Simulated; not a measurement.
System: SiO₂ (C2/c, No. 15, 18 atoms in the cell; start mp-12787). Method: LDA (PAW).

Numerical settings: plane-wave cutoff 500 eV, 10×10×6 k mesh (along the axes of the cell as run), gaussian smearing 0.02 eV, scalar-relativistic PAW data made under PBE.

Cell (relaxed at this level):

```
CELL_PARAMETERS angstrom
      6.81471    -2.39056     0.03637
      6.81471     2.39056     0.03637
     -5.40225     0.00000     6.65130
ATOMIC_POSITIONS crystal
  Si 0.42808 0.90465 0.65040
  Si 0.57192 0.09535 0.34960
  Si 0.09535 0.57192 0.84960
  Si 0.90465 0.42808 0.15040
  Si 0.96123 0.03877 0.25000
  Si 0.03877 0.96123 0.75000
  O  0.70474 0.17569 0.32320
  O  0.29526 0.82431 0.67680
  O  0.82431 0.29526 0.17680
  O  0.17569 0.70474 0.82320
  O  0.26717 0.95194 0.42977
  O  0.73283 0.04806 0.57023
  O  0.04806 0.73283 0.07023
  O  0.95194 0.26717 0.92977
  O  0.20720 0.37230 0.32063
  O  0.79280 0.62770 0.67937
  O  0.62770 0.79280 0.17937
  O  0.37230 0.20720 0.82063
```

Estimate the band gap that the calculation returns.


- band gap: 5.86 eV (on the SCF k mesh)

Note: the relaxation could not lower the start's symmetry, so the cell can be a saddle point above a distorted one.

Static lattice: no zero-point or thermal effects.

A start named mp-… is a Materials Project structure, which need not be a measured phase.
